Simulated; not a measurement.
The starting structures come from a database of crystals and need not be the phases stable at ambient conditions.

The decay constant κ of evanescent states in the gap governs leakage through a thin film.

```xyz
14
Lattice="3.6843 0.0000 0.0000 0.0000 6.4790 0.0000 0.0000 0.0000 7.7463" Properties=species:S:1:pos:R:3 pbc="T T T"
O      0.0000     2.0765     3.8732
O      3.6843     4.4025     3.8732
O      3.6843     2.0765     0.0000
O      0.0000     4.4025     0.0000
O      1.8422     3.2395     5.8097
O      1.8422     3.2395     1.9366
Ta     1.8422     3.2395     3.8732
Ta     1.8422     3.2395     0.0000
O      1.8422     0.0000     3.8732
O      1.8422     0.0000     0.0000
Ta     0.0000     0.0000     3.8732
Ta     0.0000     0.0000     0.0000
O      0.0000     0.0000     5.8097
O      0.0000     0.0000     1.9366
```

Space group of this cell: Pmmm. It is an idealised, high-symmetry model of Ta2O5, and its gap and decay constants don't stand for real Ta2O5 films, which are wide-gap insulators. The cell was relaxed by PBE-D3(BJ); by r2SCAN its mean pressure is -3.2 GPa.

Transport runs along the normal of the first two printed cell vectors.

The gap is the functional's own. No spin-orbit coupling. Mid-gap values are interpolated on the energy grid.

### Question
Compute, with r2SCAN, the band gap and the smallest decay constant κ at mid-gap.

### Answer
Gap 0.62 eV on a 8×6×4 mesh; κ = 0.136 1/Å, at (0.500, 0.000) of the in-plane reciprocal vectors. At the zone centre, at the nearest computed energy, the slowest state has κ = 0.22 1/Å.
